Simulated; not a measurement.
## What Te on a S site, symmetric start does to MoS2

Start from a 12-atom supercell of MoS₂ in the 2H-MoS2 type structure (space group P6_3/mmc, No. 194; a = 3.149 Å, c = 12.091 Å; layered, stacked along the Cartesian z axis) at its relaxed geometry.

One thing is altered: a neutral Te on a S site, symmetric start, atoms relaxed at fixed cell.

The values are results of PBE-D3(BJ) (PAW; 420 eV plane waves; spin-orbit coupling left out), earlier PAW set, not measurements. Settings: 5×8×2 k-points, 0.01 eV Fermi–Dirac smearing.

The pressure goes from zero to 3.3 GPa and the energy gained by relaxation amounts to 1.67 eV. The largest displacement of a host atom from its site in the perfect cell is 0.22 Å and the shift of the substituted atom off its lattice site comes out as 0.18 Å. Both are counted relative to the layer without Te, which moves almost rigidly along z in the coordinates below, so shifts read straight off them differ.

Final structure:

```
CELL_PARAMETERS angstrom
      4.72416    -2.72750     0.00000
      1.57472     2.72750     0.00000
      0.00000     0.00000    12.09150
ATOMIC_POSITIONS crystal
  Mo 0.83405 0.50000 0.24450
  Mo 0.33308 0.00000 0.24369
  Mo 0.17135 0.50000 0.76156
  Mo 0.66132 0.00000 0.76269
  Te 0.83317 0.50000 0.60012
  S  0.33355 0.00000 0.63179
  S  0.16625 0.50000 0.11481
  S  0.66751 0.00000 0.11500
  S  0.16930 0.50000 0.37350
  S  0.66457 0.00000 0.37260
  S  0.83440 0.50000 0.88791
  S  0.33144 0.00000 0.89181
```

Cost of the whole job for the changed cell (relaxation, final SCF and bands): about 6 core-minutes (a rough figure).

In so small a cell the defect repeats every few ångströms: this is an ordered compound, not a dilute defect. The defect started on the symmetric site and kept its symmetry, so it may sit on a saddle. Seeded moments were not kept for Te on a S site. The defect cell is spin-polarised and ends with 0.0 μB.
